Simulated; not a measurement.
# Effect of x(Ca) = 0.333, 6 atoms, I4/mmm on MgSe

The parent structure is MgSe in the rock salt structure (space group Fm-3m, No. 225; a = 5.472 Å).

The other end (x = 1) is CaSe in the rock salt structure (space group Fm-3m, No. 225): 26.12 Å³/atom, gap 2.52 eV.

Now apply this change: a fraction x = 0.333 of the Mg sites is given to Ca, ordered in a cell of 6 atoms (starting symmetry I4/mmm) and fully relaxed.

Method: r2SCAN, PAW, 500 eV (without spin-orbit coupling). k-mesh 12×12×12 (Γ-centred); smearing 0.05 eV (Fermi–Dirac), for the changed cell.

```tsv
quantity	base	changed	shift
volume per atom	20.48 Å³	22.51 Å³	+2.03 Å³
density	4.19 g/cm³	4.00 g/cm³	-0.183 g/cm³
shortest interatomic distance	2.736 Å	2.670 Å	-0.066 Å
band gap	2.48 eV	2.80 eV	+0.32 eV
gap character (in this cell's own zone, which can be folded)	–	indirect, Γ → X	–
valence-band top at Γ (three highest levels, from the VBM)	0.00, 0.00, 0.00 eV	0.00, 0.00, -0.18 eV	–
mixing energy	–	+44 meV/atom	–
deviation of the volume from the linear (Vegard-type) interpolation	–	+0.7 %	–
bowing parameter b of this ordering, from Eg = [1−x] Eg[0] + x Eg[1] − b x [1−x]	–	-1.4 eV	–
mean first-shell distances	–	Mg–Se 2.808 Å (end compound 2.736 Å), Ca–Se 2.856 Å (end compound 2.967 Å)	–
```

Final structure:

```
CaMg2Se3
1.0
   -2.00640     2.00640     8.38732
    2.00640    -2.00640     8.38732
    2.00640     2.00640    -8.38732
Se Mg Ca
3 2 1
Direct
  0.00000   0.00000   0.00000
  0.32757   0.32757   0.00000
  0.67243   0.67243   0.00000
  0.83162   0.83162   0.00000
  0.16838   0.16838   0.00000
  0.50000   0.50000   0.00000
```

Cost of the whole job for the changed cell (relaxation, final SCF and bands): about 5 core-minutes (a rough figure).

These are small ordered cells, not random alloys; other orderings at the same x differ. No phonon test of stability was made. Labels are those of the standard path for the cell's own space group.
